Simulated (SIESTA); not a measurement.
A self-consistent single point of CuRhO₂ (R-3m, 4 atoms in the cell) with SIESTA.

Method: LDA PW92, numerical atomic orbitals DZP, PseudoDojo LDA standard norm-conserving potentials (rewritten from UPF to PSML) (SIESTA).

The change in words: lattice scaled by 0.98. Reference geometry:
```
CELL_PARAMETERS angstrom
      1.56132     0.90143     5.75614
     -1.56132     0.90143     5.75614
      0.00000    -1.80285     5.75614
ATOMIC_POSITIONS crystal
  Cu 0.00000 0.00000 0.00000
  Rh 0.50000 0.50000 0.50000
  O  0.89284 0.89284 0.89284
  O  0.10716 0.10716 0.10716
```

Reference input (self-consistent single point, DFT, LDA PW92, numerical atomic orbitals DZP, PseudoDojo LDA standard norm-conserving potentials (rewritten from UPF to PSML)): XC.functional = LDA; XC.authors = PW92; potentials = PseudoDojo LDA standard; PAO.BasisSize = DZP; PAO.EnergyShift = 0.01 Ry; MeshCutoff = 350 Ry; kgrid.MonkhorstPack = 6 6 6; OccupationFunction = FD; ElectronicTemperature = 0.05 eV; MaxSCFIterations = 150; SCF.Mixer.Method = Broyden; SCF.Mixer.Weight = 0.25. This run's input differs from it in these lines:

```diff
@@ -13,5 +13,5 @@
 %block LatticeVectors
-     1.561316000    0.901426000    5.756140000
-    -1.561316000    0.901426000    5.756140000
-     0.000000000   -1.802853000    5.756140000
+     1.530090000    0.883397000    5.641017000
+    -1.530090000    0.883397000    5.641017000
+     0.000000000   -1.766796000    5.641017000
 %endblock LatticeVectors
@@ -20,5 +20,5 @@
      0.000000000    0.000000000    0.000000000  1
-     0.000000000   -0.000000500    8.634210000  2
-     0.000000000   -0.000000893   15.417884308  3
-    -0.000000000   -0.000000107    1.850535692  3
+     0.000000000   -0.000001000    8.461525500  2
+    -0.000000000   -0.000001786   15.109526086  3
+    -0.000000000   -0.000000214    1.813524914  3
 %endblock AtomicCoordinatesAndAtomicSpecies
```

Output, abridged:

```
        iscf     Eharris(eV)        E_KS(eV)     FreeEng(eV)     dDmax    Ef(eV) dHmax(eV)
   scf:    1    -8355.351165    -8950.545584    -8950.582899  2.535192  1.541776118.344924
   scf:    2    -7644.636756    -8833.283025    -8833.297896  8.449023  3.287006103.455793
   scf:    3    -9337.551496    -9227.053232    -9227.061133 10.663301 -2.509103 29.731897
   scf:    4    -9237.054425    -9233.060343    -9233.070421  0.249963 -2.362605 21.015033
   scf:    5    -9240.631515    -9237.098007    -9237.100179  0.133381 -2.500702 14.778769
   [... 11 lines left out ...]
   scf:   17    -9241.507334    -9241.507334    -9241.507393  0.000037 -3.096641  0.000522
   scf:   18    -9241.507334    -9241.507334    -9241.507393  0.000026 -3.096663  0.000384
   scf:   19    -9241.507334    -9241.507334    -9241.507393  0.000015 -3.096680  0.000267
   scf:   20    -9241.507334    -9241.507334    -9241.507393  0.000010 -3.096693  0.000180
SCF Convergence by DM+H criterion
max |DM_out - DM_in|         :     0.0000096316
max |H_out - H_in|      (eV) :     0.0001798497
SCF cycle converged after 20 iterations

Using DM_out to compute the final energy and forces

siesta: E_KS(eV) =            -9241.5073

siesta: E_KS - E_eggbox =     -9241.5073

siesta: Atomic forces (eV/Ang):
     1    0.000000   -0.000000    0.000000
     2    0.000000   -0.000000   -0.000000
     3    0.000000    0.000004   -0.226546
     4    0.000000   -0.000004    0.226546
   Tot    0.000000   -0.000000    0.000000
   Max    0.226546
   Res    0.092487    sqrt( Sum f_i^2 / 3N )
   Max    0.226546    constrained

Stress tensor Voigt[x,y,z,yz,xz,xy] (kbar):       42.94       42.94       23.50       -0.00       -0.00       -0.00
(Free)E + p*V (eV/cell)    -9242.5485
   [... lines left out ...]
siesta: FreeEng =     -9241.507393
   [... lines left out ...]
siesta:     0.026803    0.000000    0.000000
siesta:    -0.000000    0.026802   -0.000000
siesta:    -0.000000   -0.000000    0.014665

siesta: Cell volume =         45.749029 Ang**3

siesta: Pressure (static):
siesta:                Solid            Molecule  Units
siesta:          -0.00024785         -0.00000882  Ry/Bohr**3
siesta:          -0.02275689         -0.00080997  eV/Ang**3
siesta:         -36.46055563         -1.29772190  kBar
```

The run converged in 20 iterations. Against the reference run the free energy drops by 43.4 meV/atom, the pressure goes from -15.05 to -3.65 GPa, the largest force goes from 0.383 to 0.227 eV/Å and the gap on the mesh goes from 0.627 to 0.738 eV.

The starting cell comes from a database of computed structures (which also holds hypothetical and non-ambient phases and stackings), without a prior relaxation at this level. Its lattice was rescaled by a random factor within 2.5 % of one. For this run, on top of that: lattice scaled by 0.98. Values carry the incompleteness of an atom-centred basis. With a pressure of about -4 GPa the cell is away from its equilibrium volume at this level.

Cost on one core of a shared machine: roughly 60 s.
